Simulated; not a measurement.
Response to strain in Zr2Ni

Consider Zr₂Ni (space group I4/mcm, No. 140; a = 6.423 Å, c = 5.146 Å; non-magnetic). Axes: x, y, z lie along a, b, c of the conventional cell.

Strains are applied to the cell and any free atomic positions relax; under biaxial strain the out-of-plane vector relaxes too.

Computed with DFT with PBEsol, PAW potentials and a 420 eV plane-wave cutoff, spin-orbit coupling left out.

Notes on the quantities. pressure: mean of the normal stresses, compression positive; energy relative to the base: free energy F.

| case | pressure | energy relative to the base | shortest interatomic distance |
|---|---|---|---|
| base | 0.0 GPa | 0 meV/atom | 2.573 Å |
| biaxial strain −3.36 %, plane normal [001], relaxed out of plane | 4.8 GPa | +27 meV/atom | 2.680 Å |
| biaxial strain +1.19 %, plane normal [001], relaxed out of plane | -1.5 GPa | +3.1 meV/atom | 2.540 Å |
| isotropic strain +5.61 % | -15.5 GPa | +174 meV/atom | 2.717 Å |
| uniaxial strain ε_zz = −4.64 % | 6.5 GPa | +23 meV/atom | 2.454 Å |

A biaxial case was relaxed in a doubled cell and then solved in the primitive one. Without a gap, meshes like the base's 12×12×12 leave anisotropic stresses uncertain by several tenths of a GPa, and small strain energies with them. Stability against distortions was not tested. Starting moments died away, wholly or in part, for the base; another magnetic solution may exist. The final runs are not spin-polarised.
